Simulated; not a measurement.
Results of LDA (PAW) for cubic perovskite KNiF₃.

Run with plane-wave cutoff 520 eV, 8×8×8 k mesh, Fermi–Dirac smearing 0.01 eV, spin-polarised with parallel moments, scalar-relativistic PAW data made under PBE.

Cell (measured lattice):

```
CELL_PARAMETERS angstrom
      4.01300     0.00000     0.00000
      0.00000     4.01300     0.00000
      0.00000     0.00000     4.01300
ATOMIC_POSITIONS crystal
  K  0.00000 0.00000 0.00000
  Ni 0.50000 0.50000 0.50000
  F  0.50000 0.00000 0.50000
  F  0.00000 0.50000 0.50000
  F  0.50000 0.50000 0.00000
```
Starting moments (μB, in the order of the record's atoms K Ni F F F): 0.0 2.0 0.0 0.0 0.0.

### Question
What does this level give for the magnetic moment (largest site, within a sphere)?

### Answer

* **magnetic moment (largest site, within a sphere)**: 1.59 μB

Note: the magnetic order was assumed, not searched for or taken from measurement; cell and atoms aren't relaxed at this level (pressure -6.3 GPa); functionals without U or exact exchange can leave correlated insulators metallic, so the missing gap need not be real.

Moments are spin moments.

Static lattice: no zero-point or thermal effects.

It cost very roughly 2.1 core-minutes of CPU time.
